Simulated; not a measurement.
**Bi2Te3: thickness series**

Start from Bi₂Te₃ in the Bi2Te3 type structure (space group R-3m, No. 166; a = 4.3871 Å, c = 30.2858 Å (hexagonal axes)).

Free-standing slabs (5 atom(s) a layer) normal to the stacking axis with 15 Å of vacuum; in-plane cell relaxed.

Levels (PAW): PBE-D3(BJ) (420 eV, no SOC); r2SCAN+rVV10 (500 eV, no SOC).

The base cell above is that of PBE-D3(BJ); each level relaxes its own structures.

| case | thickness between the outermost nuclei, PBE-D3(BJ) | thickness between the outermost nuclei, r2SCAN+rVV10 |
|---|---|---|
| 1 layer | 7.57 Å | 7.54 Å |
| 2 layers | 17.69 Å | … |
| 3 layers | 27.78 Å | 28.46 Å |
| 4 layers | 37.85 Å | … |

**Question.** What belongs in the blanks?

**Answer.** 
- 2 layers, thickness between the outermost nuclei, r2SCAN+rVV10: 18.01 Å
- 4 layers, thickness between the outermost nuclei, r2SCAN+rVV10: 38.92 Å

The two levels differ by at most about 1.06 Å. They put the cases in the same order.

Whether these cells are dynamically stable was not tested.
